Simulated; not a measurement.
CdTe, pressure series

Take CdTe in the rock salt structure (space group Fm-3m, No. 225; a = 6.125 Å) as the base.

Cell and atoms are relaxed at each pressure.

All numbers come from PBE (PAW, without spin-orbit coupling).

Two rows of this table had their results exchanged by mistake.

```tsv
pressure	volume per atom (Å³)	shortest distance (Å)	band gap
pressure −2 GPa	30.16	3.113	zero
pressure −1 GPa	29.39	3.086	zero
pressure 0.3 GPa	28.54	3.056	zero
pressure 0.7 GPa	28.31	3.048	zero
pressure 1.5 GPa	27.88	3.032	zero
pressure 3 GPa	27.16	3.006	zero
pressure 5 GPa	24.74	2.914	zero
pressure 7.5 GPa	25.48	2.943	zero
pressure 10 GPa	26.34	2.975	zero
```

Task: Which two?

Result: The rows for pressure 5 GPa and pressure 10 GPa: the volume has to fall steadily with pressure, so 26.34 Å³ belongs to pressure 5 GPa and 24.74 Å³ to pressure 10 GPa.

Load acts through the strain it causes; cell and atoms are relaxed under it. Stability against distortions was not tested. No other phases were tried under pressure. All final runs are without spin polarisation. This is not the structure that CdTe has at room temperature and ambient pressure.
